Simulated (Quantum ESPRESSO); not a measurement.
**Input and output of a self-consistent single point for KTaO3 (Pm-3m, 5 atoms in the cell) (Quantum ESPRESSO)**

Level of theory: PBEsol, PseudoDojo standard norm-conserving (PBESOL) pseudopotentials (plane waves; Quantum ESPRESSO 7.5).

This input was run:

```fortran
&control
 calculation = 'scf'
 prefix = 'KTaO3'
 outdir = './tmp/'
 pseudo_dir = './'
 tprnfor = .true.
 tstress = .true.
/
&system
 ibrav = 1
 celldm(1) = 7.4480701716
 nat = 5
 ntyp = 3
 ecutwfc = 85
 occupations = 'smearing'
 smearing = 'fd'
 degauss = 0.0036749
/
&electrons
 conv_thr = 1e-10
 mixing_beta = 0.4
/
ATOMIC_SPECIES
K     39.0983  K.upf
Ta   180.9479  Ta.upf
O     15.9990  O.upf
ATOMIC_POSITIONS angstrom
K     1.9706745000    1.9706745000    1.9706745000
Ta    0.0000000000    0.0000000000    0.0000000000
O     0.0000000000    1.9706745000    0.0000000000
O     1.9706745000    0.0000000000    0.0000000000
O     0.0000000000    0.0000000000    1.9706745000
K_POINTS automatic
8 8 8  0 0 0
```

Output (repeated stretches shortened):

```
     G-vector sticks info
     --------------------
     sticks:   dense  smooth     PW     G-vecs:    dense   smooth      PW
     Sum        1489    1489    437                43723    43723    6931

     bravais-lattice index     =            1
     lattice parameter (alat)  =       7.4481  a.u.
     unit-cell volume          =     413.1724 (a.u.)^3
     number of atoms/cell      =            5
     number of atomic types    =            3
     number of electrons       =        40.00
     number of Kohn-Sham states=           24
     kinetic-energy cutoff     =      85.0000  Ry
     charge density cutoff     =     340.0000  Ry
     scf convergence threshold =      1.0E-10
     mixing beta               =       0.4000
     number of iterations used =            8  plain     mixing
     Exchange-correlation= PBESOL
                           (   1   4  10   8   0   0   0)

     crystal axes: (cart. coord. in units of alat)
               a(1) = (   1.000000   0.000000   0.000000 )
               a(2) = (   0.000000   1.000000   0.000000 )
               a(3) = (   0.000000   0.000000   1.000000 )

     reciprocal axes: (cart. coord. in units 2 pi/alat)
               b(1) = (  1.000000  0.000000  0.000000 )
               b(2) = (  0.000000  1.000000  0.000000 )
               b(3) = (  0.000000  0.000000  1.000000 )

     ./K.upf
     Pseudo is Norm-conserving + core correction, Zval =  9.0
     Using radial grid of 2250 points,  6 beta functions with:

     ./Ta.upf
     Pseudo is Norm-conserving + core correction, Zval = 13.0
     Using radial grid of 1432 points,  8 beta functions with:

     ./O.upf
     Pseudo is Norm-conserving + core correction, Zval =  6.0
     Using radial grid of  936 points,  5 beta functions with:

     atomic species   valence    mass     pseudopotential
     K                 9.00    39.09830     K ( 1.00)
     Ta               13.00   180.94790     Ta( 1.00)
     O                 6.00    15.99900     O ( 1.00)

     48 Sym. Ops., with inversion, found

   Cartesian axes

     site n.     atom                  positions (alat units)
         1        K      tau(   1) = (   0.5000000   0.5000000   0.5000000  )
         2        Ta     tau(   2) = (   0.0000000   0.0000000   0.0000000  )
         3        O      tau(   3) = (   0.0000000   0.5000000   0.0000000  )
         4        O      tau(   4) = (   0.5000000   0.0000000   0.0000000  )
         5        O      tau(   5) = (   0.0000000   0.0000000   0.5000000  )

     number of k points=    35  Fermi-Dirac smearing, width (Ry)=  0.0037
                       cart. coord. in units 2pi/alat
        k(    1) = (   0.0000000   0.0000000   0.0000000), wk =   0.0039062
        k(    2) = (   0.0000000   0.0000000   0.1250000), wk =   0.0234375
        k(    3) = (   0.0000000   0.0000000   0.2500000), wk =   0.0234375
   [... 32 lines left out ...]

     Dense  grid:    43723 G-vectors     FFT dimensions: (  45,  45,  45)

     Initial potential from superposition of free atoms

     starting charge      39.9802, renormalised to      40.0000

     Self-consistent Calculation

     iteration #  1     ecut=    85.00 Ry     beta= 0.40
     Davidson diagonalization with overlap
     ethr =  1.00E-02,  avg # of iterations =  2.5

     total energy              =    -289.15132924 Ry
     estimated scf accuracy    <       1.55917974 Ry

     iteration #  2     ecut=    85.00 Ry     beta= 0.40
     Davidson diagonalization with overlap
     ethr =  3.90E-03,  avg # of iterations =  2.6

     total energy              =    -289.56360381 Ry
     estimated scf accuracy    <       0.14664172 Ry

     iteration #  3     ecut=    85.00 Ry     beta= 0.40
     Davidson diagonalization with overlap
     ethr =  3.67E-04,  avg # of iterations =  2.5

     total energy              =    -289.58681877 Ry
     estimated scf accuracy    <       0.01228502 Ry

   [... 6 blocks of this kind left out ...]

     iteration # 10     ecut=    85.00 Ry     beta= 0.40
     Davidson diagonalization with overlap
     ethr =  5.29E-12,  avg # of iterations =  4.0

     total energy              =    -289.58865635 Ry
     estimated scf accuracy    <          6.9E-10 Ry

     iteration # 11     ecut=    85.00 Ry     beta= 0.40
     Davidson diagonalization with overlap
     ethr =  1.72E-12,  avg # of iterations =  2.5

     End of self-consistent calculation

          k = 0.0000 0.0000 0.0000 (  5449 PWs)   bands (ev):

   -58.1462 -24.7158 -24.7158 -24.7158 -17.9445  -8.4063  -7.6821  -7.6821
    -1.5809  -1.5809  -1.5809   6.7148   6.7148   6.7148   8.0014   8.0014
     8.0014   8.5039   8.5039   8.5039  11.3462  11.3462  11.3462  15.8907

          k = 0.0000 0.0000 0.1250 (  5454 PWs)   bands (ev):

   -58.1461 -24.7319 -24.7152 -24.7152 -17.9392  -8.3597  -7.6781  -7.5876
    -1.5744  -1.5744  -1.5550   6.3319   6.6885   6.6885   7.7538   7.7538
     7.9214   8.0313   8.4187   8.4187  11.3715  11.8594  11.8594  16.1726

   [... 33 blocks of this kind left out ...]

     the Fermi energy is    10.3670 ev

!    total energy              =    -289.58865635 Ry
     estimated scf accuracy    <          3.5E-11 Ry
     smearing contrib. (-TS)   =      -0.00000000 Ry
     internal energy E=F+TS    =    -289.58865635 Ry

     The total energy is F=E-TS. E is the sum of the following terms:
     one-electron contribution =     -68.34064124 Ry
     hartree contribution      =      55.62919280 Ry
     xc contribution           =     -67.04252264 Ry
     ewald contribution        =    -209.83468528 Ry

     convergence has been achieved in  11 iterations

     Forces acting on atoms (cartesian axes, Ry/au):

     atom    1 type  1   force =     0.00000000    0.00000000    0.00000000
   [... zero for the other atoms too ...]

     Total force =     0.000000     Total SCF correction =     0.000000

          total   stress  (Ry/bohr**3)                   (kbar)     P=       58.37
   0.00039677   0.00000000   0.00000000           58.37        0.00        0.00
   0.00000000   0.00039677   0.00000000            0.00       58.37        0.00
   0.00000000   0.00000000   0.00039677            0.00        0.00       58.37

   JOB DONE.
```

The run converged in 11 iterations.

The starting cell comes from a database of computed structures (which also holds hypothetical and non-ambient phases and stackings), without a prior relaxation at this level. Its lattice was rescaled by a random factor within 2.5 % of one. With a pressure of about 6 GPa the cell is away from its equilibrium volume at this level.

Cost on one core of a shared machine: roughly 70 s.
